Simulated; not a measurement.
Base system: CrB$_{2}$ (space group P6/mmm, No. 191; a = 2.959 Å, c = 2.924 Å; ferromagnetic; relaxed with 0.1 eV smearing). Axes: x lies along a and z along c of the hexagonal cell.

Method: DFT with PBEsol, PAW potentials and a 420 eV plane-wave cutoff, spin-orbit coupling left out.

Strains are applied to the cell and any free atomic positions relax; under biaxial strain the out-of-plane vector relaxes too.

One change was made to it. Results:

| quantity | base | after |
|---|---|---|
| largest site moment | 0.58 μB | 0.66 μB |
| shortest interatomic distance | 1.708 Å | 1.687 Å |

Question: What was done to the base?
A) uniaxial strain ε_xx = −0.92 %
B) uniaxial strain ε_yy = +5.37 %
C) biaxial strain −1.22 %, plane normal [001], relaxed out of plane
D) biaxial strain −3.08 %, plane normal [001], relaxed out of plane

Answer: C, biaxial strain −1.22 %, plane normal [001], relaxed out of plane. For comparison, the shortest interatomic distance in the other runs: biaxial strain −3.08 %, plane normal [001], relaxed out of plane gives 1.656 Å; uniaxial strain ε_yy = +5.37 % gives 1.739 Å; uniaxial strain ε_xx = −0.92 % gives 1.698 Å.

The magnetic state is the one reached from the starting moments; the real material's order can differ, and small cells can't hold many antiferromagnetic ones. Whether these cells are dynamically stable was not tested.
